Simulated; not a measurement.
## HgF2: band gap against strain

HgF2 (fluorite, Fm-3m, 14.160 Å³/atom and stress up to 0.01 GPa in the relaxed cell, cube axes along x, y and z) under an equal strain ε along all three axes. PBEsol in a plane-wave DFT program (PAW, default set), 420 eV, 10×10×10 Γ-centred mesh, Fermi-Dirac smearing 0.05 eV; ions are relaxed, or left where forces stay under 0.02 eV/Å, within the symmetry of each cell. Gaps are the smallest over the k-mesh and a band path, without spin-orbit coupling; in all rows the valence edge lies at Γ and the conduction edge at Γ.

Here s stands for strain and Eg for gap.

| strain (%) | gap (eV) |
|---|---|
| -3.00 | ? |
| -1.50 | 0.793 |
| -1.00 | 0.795 |
| -0.50 | 0.797 |
| 0.00 | 0.799 |
| 0.50 | 0.800 |
| 1.00 | 0.801 |
| 1.50 | 0.801 |

Using a straight line, estimate the missing Eg at s = -3.00 from the other rows, showing the fit.

Means: s 0, Eg 0.7980. About the means, the sum of products is 0.019500 and the sum of squares of s is 7.0000; the slope is their ratio. Least squares gives Eg = 0.7980 + 0.00279·s. Residuals (row less fit): -0.0008, -0.0002, 0.0004, 0.0010, 0.0006, 0.0002, -0.0012; standard error 0.0009 (degrees of freedom: 5). Over these rows the gap moves by 0.28 ± 0.03 eV per unit strain, or 0.1 eV per unit of ln V. At the withheld row, Eg = 0.7980 + 0.00279 × (-3.0) = 0.7896 eV. The calculation gives 0.784 eV, 0.0056 eV below the prediction (32.9 % of the range of Eg in the table once this row is filled in). The row lies outside the fitted rows, so this is an extrapolation. From the scatter of the fitted rows alone, a prediction at this place has a standard error of 0.0013 eV, so the miss is 4.3 times that.

A polynomial of degree 2 through the 12 other runs of the series gives 0.782 there, so most of the miss is curvature that the fit leaves out. The start is a measured cell from the literature; how it stands against other phases or cation orders wasn't checked. Other structures, which can take over under pressure, weren't tried. Spin-orbit coupling is left out, which can shift this property for HgF2. Rows are the converged runs of the series near zero and its far end, less any whose ions stayed unrelaxed beside relaxed ones; series whose fitted rows scatter by over a few per cent of the range, as at a crossing or softening among them, aren't shown in this form. Most that stay on the fit to the last digits aren't either.
